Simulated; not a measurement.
A 16-atom cell of Zn(O,S) started in the wurtzite structure, site fractions O 0.625, S 0.375, short-range order -0.07 in the first shell of the mixed sites (0 is random, a negative value favours unlike neighbours), space group P1 at the end. The mixed sublattice has 8 sites.

The mixing enthalpy is taken against the end members in the wurtzite type (which need not be the stable form of ZnS), relaxed in the same cell and mesh.

The numbers are results of PBE (plane waves to 420 eV, PAW), not measurements. Spin–orbit coupling is left out; PBE gaps are too small against experiment. Its k-point mesh 3×4×4, Fermi–Dirac width 0.01 eV.

```
cell     energy at zero smearing (eV)  PBE gap (eV)
-------  ----------------------------  ------------
ZnO                        -31094.767         0.743
ZnS                        -33781.825         2.081
Zn8O5S3                    -32101.397         1.065
```

Work out the mixing enthalpy per mixed site and the interaction parameter Ω of a regular solution, and the gap bowing b.

With x = 3/8 of the second end member, ΔH = [-32101.397 − 5/8 × (-31094.767) − 3/8 × (-33781.825)] / 8 = 127 meV against the separate end members. Ω = ΔH / x(1 − x) = 542 meV. b = [0.625 × 0.743 + 0.375 × 2.081 − 1.065] / x(1 − x) = 0.8 eV, from this one cell.
